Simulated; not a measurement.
Base system: SiS2 (space group Ibam, No. 72; a = 6.019 Å, b = 9.396 Å, c = 5.545 Å; made of chains).

Modification: a hydrostatic pressure of 4.5 GPa.

Levels (PAW): PBEsol (420 eV, scalar-relativistic without spin-orbit coupling); r2SCAN (500 eV, no spin-orbit coupling); HSE06 (420 eV, spin-orbit coupling left out).

One geometry, relaxed with PBEsol, under each level:

```csv
level,band gap,lowest conduction level above the VBM at special points,pressure
PBEsol,2.20 eV,X 2.20 eV; Γ 2.49 eV; G₀ 2.66 eV; Λ₀ 2.66 eV,4.50 GPa
r2SCAN,2.68 eV,X 2.68 eV; Γ 2.96 eV; G₀ 3.17 eV; Λ₀ 3.17 eV,5.13 GPa
HSE06,3.36 eV,X 3.36 eV; Γ 3.58 eV; G₀ 3.84 eV,–
```

Single points use the geometry relaxed with PBEsol. Their cutoffs differ, which shifts pressures a little. The hybrid gap comes from the SCF mesh plus the semilocal run's edge points and a few special points and is an upper bound. Load acts through the strain it causes; cell and atoms are relaxed under it. Stability against distortions was not tested. No dispersion term is included in the PBEsol runs.
